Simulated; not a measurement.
A constructed model of the (0001) surface of hcp Co, ferromagnetic, p(2x2) surface alloy, Sb on one Co site of the top plane (bottom of the slab: a bare face, its two planes held)

Calculation: PBE (plane waves to 420 eV, PAW).

Model: 24-atom slab, 10.1 Å thick at the start (thin: gaps and levels are the slab's own), 9x9x1 mesh, Fermi-Dirac 0.1 eV, dipole correction, 8 atoms held, the rest relaxed; symmetry of the start imposed; spin-polarised, ending with about 37.4 μB a cell; orders that need a larger cell were not tried, no spin-orbit, no U. It is one candidate, not shown to be the stable structure of the face.

```
Property                                                Value
-----------------------------  ------------------------------
work function of the top face                         4.37 eV
energy released by relaxation                         0.86 eV
magnetic moment of the cell                          37.42 μB
cost                           around 40 core-minutes (rough)
```
